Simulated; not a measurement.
A dielectric-response calculation of SrSO₄ (a cubic F-43m cell, not the orthorhombic barite-type phase stable at ambient conditions; 6 atoms in the cell) with the program.

Method of the run: LDA (PW92), default PAW files made with PBE (plane waves).

```xyz
6
Lattice="0.0000 3.6224 3.6224 3.6224 0.0000 3.6224 3.6224 3.6224 0.0000" Properties=species:S:1:pos:R:3 pbc="T T T"
Sr     3.6224     3.6224     3.6224
S      0.0000     0.0000     0.0000
O      6.3831     6.3831     6.3831
O      6.3831     4.4841     4.4841
O      4.4841     4.4841     6.3831
O      4.4841     6.3831     4.4841
```

Reference input (self-consistent single point, DFT, LDA (PW92), plane waves, default PAW files made with PBE): basis.ecutwfc = 30.9 Ry; kpoints.mp_grid.grid = 6 6 6; hamiltonian.xc = lda; hamiltonian.pseudopotentials = {kind: paw} (the program's default PAW files); scf.occupations.method = fixed. This run's input differs from it in these lines:

Input:
```diff
@@ -15,3 +15,3 @@
 kpoints:
-  mp_grid: { grid: [6, 6, 6] }
+  mp_grid: { grid: [6, 6, 6], shift: [0.5, 0.5, 0.5] }
 hamiltonian:
@@ -21,6 +21,4 @@
   occupations: { method: fixed }
-output:
-  forces: true
-  eigenvalues: true
-  stress: true
+dielectric:
+  field_mesh: kpoints
```

Output (repeated stretches shortened):

```
SCF iter   1: F=—  HF=-6537.011550 eV  |F-HF|=—  |Δ(HF+E_count)|=         —  Δρ=1.08e-2  dr2=9.09e-2  ethr=1.77e-3  ⟨swp⟩=6.6  Hψ=8115  notcnv=0  defer=243
all-band conjugate gradients solve this SCF's bands
preconditioner: auto → none
SCF iter   2: F=—  HF=-6536.988709 eV  |F-HF|=—  |Δ(HF+E_count)|=   2.28e-2  Δρ=4.84e-3  dr2=1.32e-2  ethr=2.27e-4  ⟨swp⟩=2.6  Hψ=3424  notcnv=0  defer=252
SCF iter   3: F=—  HF=-6536.985231 eV  |F-HF|=—  |Δ(HF+E_count)|=   3.48e-3  Δρ=1.68e-3  dr2=1.68e-3  ethr=3.29e-5  ⟨swp⟩=2.9  Hψ=2958  notcnv=0  defer=252
   [... lines left out ...]
SCF iter   7: F=—  HF=-6536.985212 eV  |F-HF|=—  |Δ(HF+E_count)|=   3.37e-6  Δρ=8.51e-6  dr2=6.80e-8  ethr=2.13e-9  ⟨swp⟩=2.0  Hψ=2683  notcnv=0  defer=109
SCF iter   8: F=—  HF=-6536.985212 eV  |F-HF|=—  |Δ(HF+E_count)|=   3.25e-9  Δρ=6.38e-6  dr2=3.25e-8  ethr=1.70e-10  ⟨swp⟩=2.0  Hψ=2796  notcnv=0  defer=109
SCF iter   9: F=—  HF=-6536.985212 eV  |F-HF|=—  |Δ(HF+E_count)|=   7.49e-9  Δρ=1.03e-6  dr2=4.95e-10  ethr=8.12e-11  ⟨swp⟩=2.0  Hψ=2515  notcnv=0  defer=109
SCF iter  10: F=-6536.985212 eV  HF=-6536.985212 eV  |F-HF|=1.64e-11  |Δ(HF+E_count)|=  1.01e-10  Δρ=1.79e-7  dr2=1.97e-11  ethr=1.00e-12  ⟨swp⟩=11.7  Hψ=7122  notcnv=0
SCF 1 converged in 10 iterations: F = -6536.985212 eV  dr2 = 1.97e-11
DFPT response loops at Γ: preconditioner auto → none (the input reference at scf.mixing.eps_inf says where Resta's filter doesn't serve); β = 0.50 …
Free energy (F): -6536.985212 eV
Internal energy: -6536.985212 eV  (E = F + TS)
E sigma→0 (E₀):  -6536.985212 eV
Fermi energy:    3.954886 eV
--- Dielectric response (ions clamped): 1 representative field direction + reference, on 63 of 216 k-points (Σ response iterations 9) ---
  k mesh reduced under 2 symmetry operations, with k and −k counted as one. Each operation leaves every solved perturbation unchanged …
  ε∞ (high-frequency dielectric tensor):
        2.622181     0.000000    -0.000000
   [... lines left out ...]
        2.622181     0.000004     0.000004
        0.000004     2.622181     0.000004
        0.000004     0.000004     2.622181
  k-mesh period / interband length: 30.7 Å / 1.17 Å = 26.35 at k = (0.0833, 0.0833, 0.0833), direct gap 3.674 eV — 14 or more, which is no proof of convergence
```

The run converged in 10 iterations. 

Summary of the result:
| Item | Result |
|---|---|
| Free energy E − TS (on the zero of these files) | -6536.9852 eV |
| Top of the valence band (on the code's own zero) | 3.95 eV |
| Gap on the k-point mesh | 3.66 eV |
| ε∞ at this k-point mesh, which may be far from converged in small-gap cells (xx, yy, zz) | 2.62, 2.62, 2.62 |
| Born charges at this mesh (mean of the diagonal, e) | Sr 2.58, S 3.23, O -1.45, O -1.45, O -1.45, O -1.45 |

The starting cell comes from a database of computed structures (which also holds hypothetical and non-ambient phases and stackings), without a prior relaxation at this level. Its lattice was rescaled by up to half a per cent. The shifted mesh does not hold Γ, so a gap read on it misses any band edge there.

The mesh has a lower symmetry than the crystal, so small forces and shears that the space group forbids can appear.

Here the mesh's lower symmetry hardly matters for ε∞: as solved, before averaging over the crystal's operations, its off-diagonal elements are only 0.000004.

Cost on one core of a shared machine: roughly 60 s.
